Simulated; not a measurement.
Consider MgO in the rock salt structure (space group Fm-3m, No. 225; a = 4.254 Å).

Method: Kohn–Sham DFT with the PBE functional, run with PAW and 420 eV plane waves, no spin-orbit coupling.

Its conduction minimum is a single valley at Γ with mass 0.34 mₑ.

Perturbation: electron doping at 1.0×10^21 cm⁻³ (0.0192 per cell), with a uniform compensating background at fixed cell and a 300 K Fermi–Dirac width.

Where would a parabolic band put the Fermi level, and where does the calculation put it?

k_F = (3π²n)^(1/3) = 0.309 Å⁻¹, so ħ²k_F²/2m = 1.1 eV above the band edge at zero temperature. The calculation gives 0.90 eV (to 0.05 eV), close to the parabolic estimate.

Charged cell with a jellium background: band edges are those of the host's band count, and energies are not comparable with the neutral cell. Masses are band curvatures over ±0.01 Å⁻¹ around the edge. Relaxations keep the symmetry of their start, so a distortion to a lower symmetry or another phase is not found.
